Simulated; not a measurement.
Consider KNbO$_{3}$ in the cubic perovskite structure (space group Pm-3m, No. 221; a = 3.986 Å).

Method: plane-wave PAW DFT at the PBEsol level (unnamed code 420 eV), no SOC.

Before the change:

| Property | Value |
|---|---|
| Gap between the host's bands | 1.53 eV |
| Gap character | indirect, R → Γ |

Modification: 0.443 electrons added to each cell, a density of 7.0×10^21 cm⁻³, with a uniform compensating background at fixed cell and a 300 K Fermi–Dirac width.

Question: Estimate the effect on the gap between the host's bands, Fermi level from band edge and gap character.

Answer: The gap between the host's bands rises by 0.38 eV (1.53 eV → 1.91 eV); the Fermi level relative to the doped band's edge (positive inside the band; to 0.05 eV) is +0.80 eV; the gap character is still indirect, R → Γ.

Carriers are added with a uniform compensating background; total energy and stress of such cells depend on the potential's zero and are not compared; many-body gap narrowing is missing at this level. No phonon test of stability was made. Many cubic perovskites are stable only at high temperature; tilts and polar distortions were not tested. This is not the structure that KNbO3 has at room temperature and ambient pressure.
